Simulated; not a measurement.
Consider Lu in the hcp (Mg type) structure (space group P6_3/mmc, No. 194; a = 3.506 Å, c = 5.482 Å; relaxed with 0.1 eV smearing). Axes: x lies along a and z along c of the hexagonal cell.

Level of theory: PBE, spin-orbit coupling left out.

Before the change:

```
Property                        Result
-----------------------------  -------
Pressure                       0.0 GPa
Shortest interatomic distance  3.407 Å
```

Perturbation: uniaxial strain ε_xx = +1.00 %, all other strain components held at zero, atoms relaxed at fixed cell.

Question: Estimate the effect on the pressure.

Answer: The pressure (mean of the normal stresses, compression positive) goes from zero to -0.5 GPa.

Question: Predict the new energy relative to the base.

Answer: The energy increases by 0.8 meV/atom.

Question: What happens to the shortest interatomic distance?

Answer: The shortest interatomic distance grows by 0.006 Å to 3.413 Å.

Stability against distortions was not tested.
